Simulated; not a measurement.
Structures of equal composition on the (111) surface of silicon (Si plane on top): (√3x√3)R30° Bi adatom at H3; (√3x√3)R30° Bi adatom at T4. The slabs share one bottom face, and each structure is named by its start. These are constructed structures in small cells; real faces may alloy, dewet or reconstruct in larger ones, and not all known structures of the face are among them. Slabs of about 13 Å with all that they carry, Fermi-Dirac smearing of 0.025 eV. Bottom of the slabs: F caps. Relaxed from the named starts with such symmetry as they have, on meshes of like density; energies extrapolated to zero smearing; no spin-orbit coupling, no U. Spin-polarised runs, if any, are marked in brackets, and their order is one that fits the cell; the others ran without spin. Where a second, spin-polarised start was run, the lower counts.

These are r2SCAN, at the PBE geometry (plane waves to 500 eV, PAW) values and carry that method's errors.

### Question
Order them by energy per 1x1 cell (lowest first) at the level r2SCAN, at the PBE geometry.

### Answer
(√3x√3)R30° Bi adatom at T4 (0.000 eV), (√3x√3)R30° Bi adatom at H3 (0.167 eV)
